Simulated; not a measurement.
Step 2 of the relaxation of As on the Al site in wurtzite AlN, charge −1: positions (Å) and forces (eV/Å). Computed with PBE, PAW (plane waves to 420 eV). 2×2×2 shifted k-points, spin-polarised from a moment of 1 μB. The relaxation began from the geometry relaxed at the charge before, with small random moves. Other starts of this defect can end lower.

```
96
Lattice="9.3908 0.0000 0.0000 0.0000 10.8435 0.0000 0.0000 0.0000 10.0363" Properties=species:S:1:pos:R:3:forces:R:3 pbc="T T T"
As     0.1158     1.7452     5.0874    0.8398   -0.2760    0.6939
Al    -0.0073     3.6859     2.4434   -0.2304   -0.5431    0.5080
Al     1.5712     0.8731     2.4338    0.2105    0.2415    0.4337
Al     1.5510     4.5327     4.9887   -0.2213   -0.2340    0.3039
N     -0.0089     1.7949     1.9085    0.2112    0.5133   -0.2998
N     -0.0327     3.8861     4.2984   -0.2773    0.6096   -0.8007
N      1.7487     0.7610     4.3323    0.3747   -0.2492   -0.5178
N      1.5839     4.5280     1.8747    0.1844    0.1513   -0.1196
Al    -0.0011     1.8087     9.9987   -0.0478   -0.0340    0.0358
Al     0.0054     3.6512     7.5719    0.1395   -0.4650   -0.4214
Al     1.5837     0.8762     7.5786    0.1450    0.1197   -0.0859
Al     1.5811     4.5308    10.0157   -0.1287    0.0084    0.0366
N      0.0016     1.7880     7.2088    0.1438    0.3345    0.5066
N     -0.0033     3.6413     9.4633    0.0188    0.1840    0.2609
N      1.5850     0.8869     9.4804    0.1728   -0.1082    0.0294
N      1.5724     4.5251     6.9395   -0.1741    0.1917   -0.1587
Al    -0.0056     7.2244     4.9933   -0.0491   -0.0768    0.0185
Al    -0.0072     9.0321     2.4911    0.0240   -0.0368    0.0772
Al     1.5643     6.3237     2.5064   -0.0412   -0.0415    0.0858
Al     1.5952     9.8704     4.9984   -0.5004    0.4647    0.2131
N     -0.0042     7.2175     1.8998   -0.0053    0.0307    0.0172
N     -0.0128     9.0171     4.4051    0.2362    0.0940   -0.0458
N      1.5808     6.3529     4.4209    0.1474    0.1341   -0.0570
N      1.5640     9.9099     1.8851    0.0009   -0.1930   -0.0905
Al    -0.0049     7.2279    10.0270    0.0360   -0.0008   -0.0261
Al    -0.0036     9.0369     7.5032    0.0209   -0.0229    0.0433
Al     1.5631     6.3376     7.5160    0.0777   -0.1078   -0.0901
Al     1.5667     9.9120    10.0203    0.0375    0.1076    0.0811
N      0.0017     7.2301     6.9122   -0.0382   -0.0278    0.0171
N      0.0034     9.0295     9.4163   -0.1061   -0.0472    0.0223
N      1.5672     6.3377     9.4270   -0.0069    0.0292   -0.0009
N      1.5792     9.9169     6.9461   -0.0374    0.1612   -0.2979
Al     3.1231     1.8307     5.0246   -0.1076   -0.3022   -0.3035
Al     3.1270     3.6171     2.4820    0.0209   -0.1157    0.2534
Al     4.6989     0.9122     2.5122    0.0052    0.0326    0.1420
Al     4.6791     4.5132     5.0006    0.2855   -0.0668   -0.0880
N      3.1497     1.8134     1.8863   -0.1688    0.0631   -0.0873
N      3.1200     3.6257     4.4175    0.0805    0.0429   -0.3717
N      4.6828     0.9203     4.4221   -0.2722   -0.0145    0.0246
N      4.6946     4.5218     1.8951   -0.0844    0.0665   -0.0496
Al     3.1458     1.8112    10.0212   -0.0190   -0.0306    0.0931
Al     3.1199     3.6194     7.5076    0.1074   -0.1655   -0.0125
Al     4.6974     0.9036     7.5064    0.1571   -0.1075   -0.0336
Al     4.6946     4.5154    10.0165    0.0261   -0.0323    0.0668
N      3.1497     1.8035     6.9268   -0.4157    0.0159    0.2844
N      3.1308     3.6179     9.4174    0.0615   -0.0555    0.0171
N      4.6979     0.8979     9.4141   -0.0586    0.0251    0.0116
N      4.6922     4.5149     6.9140    0.0317    0.0190    0.0354
Al     3.1470     7.2223     5.0169   -0.1149   -0.0534   -0.1082
Al     3.1346     9.0330     2.5048   -0.0348    0.0235    0.0146
Al     4.6921     6.3285     2.4968    0.0654   -0.0768    0.0256
Al     4.6917     9.9562     5.0015    0.0471    0.0597   -0.0438
N      3.1316     7.2250     1.9054   -0.0136    0.0712   -0.0885
N      3.1516     9.0064     4.4173    0.2126   -0.1919   -0.0884
N      4.6903     6.3142     4.4093    0.0229   -0.0217    0.0148
N      4.6940     9.9492     1.9069   -0.0206   -0.0527   -0.0492
Al     3.1347     7.2274    10.0292   -0.0554    0.0124    0.0421
Al     3.1398     9.0322     7.5186    0.1060   -0.0877    0.0696
Al     4.6944     6.3161     7.5205   -0.0299    0.0180   -0.0242
Al     4.6955     9.9446    10.0291    0.0377   -0.0151    0.0101
N      3.1382     7.2270     6.9244    0.0025   -0.0275    0.1094
N      3.1418     9.0285     9.4352    0.0123   -0.0146   -0.0719
N      4.6940     6.3213     9.4335   -0.0147   -0.0190   -0.0566
N      4.6943     9.9386     6.9169    0.0228   -0.0048    0.0694
Al     6.2315     1.7931     5.0047    0.5090   -0.0006   -0.4442
Al     6.2541     3.6191     2.4913    0.0811   -0.1054    0.1470
Al     7.7940     0.9057     2.4220    0.0141   -0.2321    0.9653
Al     7.8102     4.5847     4.9843    0.0528   -0.5059    0.0410
N      6.2417     1.8228     1.8771   -0.2146    0.1989   -0.2539
N      6.2613     3.6115     4.4121   -0.2362    0.2400    0.0541
N      7.6592     0.8099     4.3201   -0.9233    0.1594   -0.9965
N      7.7843     4.5373     1.8629   -0.0245    0.1202   -0.0856
Al     6.2431     1.8146    10.0157    0.0771   -0.0144    0.0735
Al     6.2652     3.6158     7.4940    0.0660   -0.1759   -0.1090
Al     7.8009     0.8971     7.5539    0.2543   -0.4675   -0.0302
Al     7.8063     4.5342    10.0085    0.0002   -0.0492    0.0824
N      6.2760     1.7837     6.9043   -0.2660    0.4329    0.3510
N      6.2534     3.6164     9.4015   -0.0107   -0.0001    0.0040
N      7.8028     0.8911     9.4668   -0.1598   -0.0388    0.0482
N      7.8413     4.5199     6.9202   -0.2325    0.1976    0.0073
Al     6.2305     7.2411     5.0154    0.0872    0.0919   -0.1047
Al     6.2596     9.0473     2.5070    0.0541    0.0331    0.0544
Al     7.8118     6.3328     2.5065    0.0778   -0.1495   -0.0268
Al     7.8150     9.9437     4.9888    0.0978    0.0175    0.2044
N      6.2540     7.2385     1.9034   -0.0884    0.0067   -0.0993
N      6.2379     9.0292     4.4154   -0.0545   -0.1581    0.0170
N      7.7870     6.3735     4.4144   -0.0988    0.2830    0.0134
N      7.8291     9.9177     1.8758   -0.0722   -0.0670   -0.0743
Al     6.2522     7.2287    10.0260    0.0638    0.0799    0.0538
Al     6.2601     9.0328     7.5148   -0.1238    0.0046   -0.0828
Al     7.8261     6.3391     7.5104   -0.0372   -0.1424   -0.0864
Al     7.8184     9.9211    10.0143    0.0786    0.0568    0.0582
N      6.2467     7.2261     6.9266    0.0507   -0.0415    0.0295
N      6.2512     9.0314     9.4220   -0.0592   -0.0483    0.0715
N      7.8186     6.3387     9.4193    0.0058    0.0301   -0.0219
N      7.8193     9.9154     6.9280   -0.0208    0.3385   -0.0396
```

The cell's energy here lies 0.62 eV above the relaxed end, reached after 20 steps.
